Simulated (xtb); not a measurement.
xtb 6.7.1, GFN1-xTB: Ba(hfac)2, 29 atoms. The geometry is a generated start, not checked to be a minimum at this level.

```
Quantity                                                                                                        Value
------------------------  -------------------------------------------------------------------------------------------
method                                                                                                       GFN1-xTB
--acc                                                                                                     1 (default)
--etemp (K)                                                                                             300 (default)
detailed input (--input)  none: ANC optimiser, Lindh (1995) Hessian, microcycle=20, maxdispl=1.0, hlow=0.01 (default)
basis functions                                                                                                   118
valence electrons                                                                                                 152
```

```xyz
29

Ba     0.1820     0.0311     0.0988
F     -3.9661     2.3018    -0.1842
C     -3.1364     2.9736     0.6217
F     -3.8602     3.4537     1.6338
F     -2.6708     4.0215    -0.0692
C     -1.9665     2.0592     1.0413
C     -1.6431     1.9829     2.3938
C     -0.6110     1.1697     2.8631
C     -0.3417     1.2456     4.3838
F      0.7066     0.4934     4.7140
F     -0.0830     2.4982     4.7774
F     -1.3904     0.8173     5.0972
O      0.1103     0.3968     2.2169
O     -1.4059     1.4880     0.0896
H     -2.2030     2.5696     3.1042
F     -1.4900    -3.5795    -2.4774
C     -0.1803    -3.7408    -2.2640
F      0.3506    -4.2431    -3.3793
F     -0.0442    -4.6662    -1.3050
C      0.4408    -2.4076    -1.7983
C      1.6237    -1.9885    -2.4031
C      2.2451    -0.7874    -2.0578
C      3.5803    -0.4954    -2.7807
F      4.1266     0.6285    -2.3206
F      4.4657    -1.4826    -2.5988
F      3.4137    -0.3559    -4.1012
O      1.8624     0.0685    -1.2474
O     -0.1899    -1.8463    -0.8858
H      2.0747    -2.6061    -3.1628
```

The structure is relaxed from this start with --opt LEVEL for the levels crude, sloppy, loose, lax, normal, tight, vtight, extreme, once each. Up to the end of the extreme run atoms move by at most 2.1 Å along an axis.

Q: Choose the cheapest level whose final energy lies within 5 meV of that of extreme.

A: normal: 68 cycles against 122, ending 2.6 meV above.

```tsv
level	cycles	energy above the extreme run (meV)	gradient norm (eV/Å)
crude	6	87	0.15
sloppy	8	82	0.14
loose	9	81	0.099
lax	11	80	0.050
normal	68	2.6	0.018
tight	91	0.27	0.036
vtight	112	under 0.01	0.0038
extreme	122	—	0.0022
```
